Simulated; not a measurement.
SiO2, element substitutions

Consider SiO₂ in a hypothetical CdI2 type structure (not quartz or another known form of silica) (space group P-3m1, No. 164; a = 2.670 Å, c = 4.509 Å).

Each row replaces one element on all its sites; cell and atoms are relaxed.

Method: PBEsol-D3(BJ), PAW, 420 eV (spin-orbit coupling left out).

```json
[
 {"change": "base", "band gap": "6.28 eV", "c/a ratio": "1.689", "volume per atom": "9.28 Å³"},
 {"change": "O → Te", "band gap": "zero", "c/a ratio": "1.622", "volume per atom": "24.30 Å³"},
 {"change": "Si → Pb", "band gap": "0.22 eV", "c/a ratio": "1.283", "volume per atom": "14.11 Å³"},
 {"change": "Si → Mn", "band gap": "0.63 eV", "c/a ratio": "1.576", "volume per atom": "10.35 Å³"}
]
```

Spin-orbit coupling is missing from the scalar runs, and it is large for Pb and Te. Swap products start from the parent's structure and symmetry; they can be hypothetical, and stability was not tested. No Hubbard U is applied, and the spin state is the run's own (MnO2 ferromagnetic); the real compound may be an antiferromagnetic insulator. Where the two band edges lie in opposite spin channels, the gap is a spin-flip gap. A zero or small gap at this level can be the functional's error rather than a property of the material.
